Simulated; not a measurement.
Start of a relaxation of P (black-phosphorus type start, 32-atom cell) (held in this type by symmetry, stable or not):

```yaml
crystal:
  lattice:
    - [4.94323, -5.46504, 4.54364]
    - [-4.94323, -5.46504, -4.54364]
    - [3.29549, 0.00000, -9.08728]
  atoms:
    - { symbol: P, position: [0.26804, 0.54024, 0.40831] }
    - { symbol: P, position: [0.39304, 0.41524, 0.03331] }
    - { symbol: P, position: [0.14304, 0.66524, 0.78331] }
    - { symbol: P, position: [0.51804, 0.29024, 0.65831] }
    - { symbol: P, position: [0.64304, 0.16524, 0.28331] }
    - { symbol: P, position: [0.76804, 0.04024, 0.90831] }
    - { symbol: P, position: [0.89304, 0.91524, 0.53331] }
    - { symbol: P, position: [0.01804, 0.79024, 0.15831] }
    - { symbol: P, position: [0.35696, 0.83476, 0.71669] }
    - { symbol: P, position: [0.48196, 0.70976, 0.34169] }
    - { symbol: P, position: [0.23196, 0.95976, 0.09169] }
    - { symbol: P, position: [0.60696, 0.58476, 0.96669] }
    - { symbol: P, position: [0.73196, 0.45976, 0.59169] }
    - { symbol: P, position: [0.85696, 0.33476, 0.21669] }
    - { symbol: P, position: [0.98196, 0.20976, 0.84169] }
    - { symbol: P, position: [0.10696, 0.08476, 0.46669] }
    - { symbol: P, position: [0.89726, 0.29446, 0.59581] }
    - { symbol: P, position: [0.02226, 0.16946, 0.22081] }
    - { symbol: P, position: [0.77226, 0.41946, 0.97081] }
    - { symbol: P, position: [0.14726, 0.04446, 0.84581] }
    - { symbol: P, position: [0.27226, 0.91946, 0.47081] }
    - { symbol: P, position: [0.39726, 0.79446, 0.09581] }
    - { symbol: P, position: [0.52226, 0.66946, 0.72081] }
    - { symbol: P, position: [0.64726, 0.54446, 0.34581] }
    - { symbol: P, position: [0.72774, 0.08054, 0.52919] }
    - { symbol: P, position: [0.85274, 0.95554, 0.15419] }
    - { symbol: P, position: [0.60274, 0.20554, 0.90419] }
    - { symbol: P, position: [0.97774, 0.83054, 0.77919] }
    - { symbol: P, position: [0.10274, 0.70554, 0.40419] }
    - { symbol: P, position: [0.22774, 0.58054, 0.02919] }
    - { symbol: P, position: [0.35274, 0.45554, 0.65419] }
    - { symbol: P, position: [0.47774, 0.33054, 0.27919] }
```

All values below come from PBE+D3(BJ) (plane waves to 420 eV, PAW). Scalar-relativistic, without spin–orbit coupling. Its k-point mesh 3×3×3, Fermi–Dirac width 0.01 eV.

Held fixed: nothing of the cell; free forces relaxed under 0.03 eV/Å.

Problem. What does it relax into, and how much energy is released?

Solution. The energy falls by 0.998 eV, and the end has space group Cmce, which the start had and the run cannot lower.

```yaml
crystal:
  lattice:
    - [4.98310, -5.09990, 4.16734]
    - [-4.98310, -5.09990, -4.16734]
    - [3.32387, 0.00000, -8.33665]
  atoms:
    - { symbol: P, position: [0.25959, 0.52758, 0.40206] }
    - { symbol: P, position: [0.38459, 0.40258, 0.02706] }
    - { symbol: P, position: [0.13459, 0.65258, 0.77706] }
    - { symbol: P, position: [0.50959, 0.27758, 0.65206] }
    - { symbol: P, position: [0.63459, 0.15258, 0.27706] }
    - { symbol: P, position: [0.75959, 0.02758, 0.90206] }
    - { symbol: P, position: [0.88459, 0.90258, 0.52706] }
    - { symbol: P, position: [0.00959, 0.77758, 0.15206] }
    - { symbol: P, position: [0.36541, 0.84742, 0.72294] }
    - { symbol: P, position: [0.49041, 0.72242, 0.34794] }
    - { symbol: P, position: [0.24041, 0.97242, 0.09794] }
    - { symbol: P, position: [0.61541, 0.59742, 0.97294] }
    - { symbol: P, position: [0.74041, 0.47242, 0.59794] }
    - { symbol: P, position: [0.86541, 0.34742, 0.22294] }
    - { symbol: P, position: [0.99041, 0.22242, 0.84794] }
    - { symbol: P, position: [0.11541, 0.09742, 0.47294] }
    - { symbol: P, position: [0.90992, 0.30291, 0.58956] }
    - { symbol: P, position: [0.03492, 0.17791, 0.21456] }
    - { symbol: P, position: [0.78492, 0.42791, 0.96456] }
    - { symbol: P, position: [0.15992, 0.05291, 0.83956] }
    - { symbol: P, position: [0.28492, 0.92791, 0.46456] }
    - { symbol: P, position: [0.40992, 0.80291, 0.08956] }
    - { symbol: P, position: [0.53492, 0.67791, 0.71456] }
    - { symbol: P, position: [0.65992, 0.55291, 0.33956] }
    - { symbol: P, position: [0.71508, 0.07209, 0.53544] }
    - { symbol: P, position: [0.84008, 0.94709, 0.16044] }
    - { symbol: P, position: [0.59008, 0.19709, 0.91044] }
    - { symbol: P, position: [0.96508, 0.82209, 0.78544] }
    - { symbol: P, position: [0.09008, 0.69709, 0.41044] }
    - { symbol: P, position: [0.21508, 0.57209, 0.03544] }
    - { symbol: P, position: [0.34008, 0.44709, 0.66044] }
    - { symbol: P, position: [0.46508, 0.32209, 0.28544] }
```
